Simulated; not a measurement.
The starting structures come from a database of crystals and need not be the phases stable at ambient conditions.

## Evanescent states of TlGaSe2 (I4/mcm, not sure to be the ambient phase, 8 atoms a cell, 25.7 Å³ an atom) along the normal of (100)

These are r2SCAN (plane waves, PAW) values and carry that method's errors.

The gap is the functional's own, uncorrected, and κ follows it; spin-orbit coupling is left out.

Energies count from the valence-band top; κ is the least over a 6×4 mesh across the current.

```csv
E (eV),κ (1/Å),where
0.03,0.052,Γ
0.09,0.089,Γ
0.15,0.113,Γ
0.21,(withheld),Γ
0.27,(withheld),Γ
0.33,(withheld),Γ
0.39,(withheld),Γ
0.45,(withheld),Γ
0.51,(withheld),Γ
0.57,0.135,Γ
0.63,0.111,Γ
0.69,0.078,Γ
```

What belongs in the gaps?


- 0.21, κ (1/Å): 0.132
- 0.27, κ (1/Å): 0.148
- 0.33, κ (1/Å): 0.161
- 0.39, κ (1/Å): 0.173
- 0.45, κ (1/Å): 0.170
- 0.51, κ (1/Å): 0.154
